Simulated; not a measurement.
Consider SiC (space group P6_422, No. 181; a = 3.066 Å, c = 7.031 Å; a hypothetical phase, not in the database extracts checked). Axes: x lies along a and z along c of the hexagonal cell.

One thing is altered: the cell is stretched by 2.22 % along x with no lateral relaxation; the atoms relax in the strained cell.

Levels (PAW): PBEsol (420 eV, no spin-orbit coupling); r2SCAN (500 eV, spin-orbit coupling left out); HSE06 (420 eV, no spin-orbit coupling).

One geometry, relaxed with PBEsol, under each level:

```json
[
 {"level": "PBEsol", "band gap": "0.82 eV", "lowest conduction level above the VBM at special points": "Y 0.82 eV; S 0.92 eV; T 1.71 eV; R 1.93 eV", "pressure": "-4.53 GPa"},
 {"level": "r2SCAN", "band gap": "1.23 eV", "lowest conduction level above the VBM at special points": "Y 1.23 eV; S 1.32 eV; T 2.14 eV; R 2.39 eV", "pressure": "-3.31 GPa"},
 {"level": "HSE06", "band gap": "…", "lowest conduction level above the VBM at special points": "…", "pressure": "–"}
]
```

**Question.** Give the withheld HSE06 results. Its special points are Γ, Y, S and T; R is not listed at this level.

**Answer.** 
- HSE06, band gap: 1.68 eV
- HSE06, lowest conduction level above the VBM at special points: Y 1.68 eV; S 1.78 eV; T 2.61 eV; Γ 4.10 eV

Single points use the geometry relaxed with PBEsol. Their cutoffs differ, which shifts pressures a little. HSE06 was sampled on its mesh, a few special points and the semilocal edge points, so its gap is an upper bound. Whether these cells are dynamically stable was not tested. The base started in P3_121 and relaxed to P6_422 at this level. k-point labels follow each cell's own Brillouin zone.
